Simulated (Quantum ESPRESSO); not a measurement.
## A short convergence ladder for SrF2 (I4mm, 3 atoms in the cell)

```yaml
crystal:
  lattice:
    - [0.00000, 2.88550, 2.88550]
    - [2.88550, 0.00000, 2.88550]
    - [2.88550, 2.88550, 0.00000]
  atoms:
    - { symbol: Sr, position: [0.00866, 0.00866, 0.99134] }
    - { symbol: F, position: [0.25000, 0.25000, 0.25000] }
    - { symbol: F, position: [0.75000, 0.75000, 0.75000] }
```

Base method: PBE, PSlibrary ultrasoft (PBE) pseudopotentials (plane waves; Quantum ESPRESSO 7.5).

Base settings: ecutwfc = 55 Ry; ecutrho = 385 Ry; occupations = smearing; smearing = fermi-dirac; degauss = 0.00147 Ry; potentials = {Sr: Sr.pbe-spn-rrkjus_psl.1.0.0.UPF, F: F.pbe-n-rrkjus_psl.1.0.0.UPF}; K_POINTS = automatic 3 3 3 0 0 0; conv_thr = 1e-10 Ry; mixing_beta = 0.4.

**The width of Fermi-Dirac smearing**

The mesh stays at the base's, so the ladder's end is converged at best in this setting alone.

Only quantities that move along the ladder and can be compared are tabulated; the gap is left out on so coarse a mesh.

| degauss | free energy less the last step's (meV/atom) | pressure (GPa) |
|---|---|---|
| 0.073499 Ry | -36.09 | 3.81 |
| 0.036749 Ry | -0.22 | 2.93 |
| 0.0147 Ry | 0.00 | 2.91 |
| 0.0073499 Ry | 0.00 | 2.91 |

Widest degauss that holds the pressure within 0.05 GPa of the last step, with all finer ones: 0.036749 Ry; the step before is off by 0.90 GPa.

Widest degauss that holds the free energy within 2 meV/atom of the last step, with all finer ones: 0.036749 Ry; the step before is off by 36 meV/atom.

On the base run: the starting cell has typed, rounded lattice constants, without a prior relaxation at this level. Its lattice was rescaled by up to half a per cent. One atom was moved a little off its site on purpose.
